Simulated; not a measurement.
A 32-atom cell of (Al,Ga)N started in the zinc blende structure, site fractions Al 0.625, Ga 0.375, short-range order -0.07 in the first shell of the mixed sites (0 is random, a negative value favours unlike neighbours), space group P1 at the end. The mixed sublattice has 16 sites.

The mixing enthalpy is taken against the end members in the zinc blende type (which need not be the stable form of AlN and GaN), relaxed in the same cell and mesh.

Levels used, each named beside its values: PBE (plane waves to 420 eV, PAW); HSE06 (plane waves to 420 eV, PAW). Geometries and values that name no level are of the first. Spin–orbit coupling is left out; PBE gaps are too small against experiment. Its k-point mesh 3×3×3, Fermi–Dirac width 0.01 eV. HSE06 ran on meshes of its own (2×2×2); its edges and gaps are taken over the mesh and over extra points off it, mostly where PBE has its edges.

```json
[
 {"cell": "AlN", "energy at zero smearing (eV)": "-14787.376"},
 {"cell": "GaN", "energy at zero smearing (eV)": "-66686.523"},
 {"cell": "Al5Ga3N8", "energy at zero smearing (eV)": "-34249.490"}
]
```

**Question.** Work out the mixing enthalpy per mixed site and the interaction parameter Ω of a regular solution.

**Answer.** With x = 6/16 of the second end member, ΔH = [-34249.490 − 10/16 × (-14787.376) − 6/16 × (-66686.523)] / 16 = 4 meV against the separate end members. Ω = ΔH / x(1 − x) = 18 meV.
